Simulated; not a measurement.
Base system: ScCuO2 (space group P6_3/mmc, No. 194; a = 3.203 Å, c = 11.284 Å). Axes: x lies along a and z along c of the hexagonal cell.

Computed with PBEsol (PAW, no spin-orbit coupling).

Now apply this change: a pure shear with ε_xz = ε_zx = 0.0160, atoms relaxed at fixed cell.

**Question.** Predict the stress tensor and what it implies for the stiffness.

**Answer.** Stress of the strained cell less that of the base (GPa, compression positive):
```
  -0.04    0.00   -0.63
   0.00   -0.03    0.00
  -0.63    0.00   -0.13
```

Then −Δσ/γ with γ = 2ε = 0.0320 gives secant stiffness values (nonlinear terms included at this strain): C55 ≈ 20 GPa.

Stability against distortions was not tested. No Hubbard U is applied. The final runs are not spin-polarised.
